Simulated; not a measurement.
# Effect of uniaxial strain ε_xx = −3.00 % on Pd

Start from Pd in the fcc (Cu type) structure (space group Fm-3m, No. 225; a = 3.9453 Å; relaxed with 0.1 eV smearing). Axes: x, y, z lie along the cube axes.

Now apply this change: uniaxial strain ε_xx = −3.00 %, all other strain components held at zero, atoms relaxed at fixed cell.

All numbers come from PBE (PAW, no SOC), earlier PAW set. Γ-centred 29×29×29 mesh, Fermi–Dirac width 0.1 eV.

| quantity | base | changed | shift |
|---|---|---|---|
| space group | Fm-3m (No. 225) | I4/mmm (No. 139) | – |
| energy relative to the base (free energy F) | 0 meV/atom | +9.3 meV/atom | +9.3 meV/atom |
| pressure (mean of the normal stresses, compression positive) | 0.0 GPa | 5.6 GPa | +5.6 GPa |
| band gap | zero | zero | – |
| stress (xx, yy, zz, yz, xz, xy; compression positive) | – | (6.7, 5.0, 5.0, 0.0, 0.0, 0.0) GPa | – |

Final structure:

```
CELL_PARAMETERS angstrom
      0.00000     1.97266     1.97266
      1.91348     0.00000     1.97266
      1.91348     1.97266     0.00000
ATOMIC_POSITIONS crystal
  Pd 0.00000 0.00000 0.00000
```

No phonon test of stability was made. The final runs are not spin-polarised.
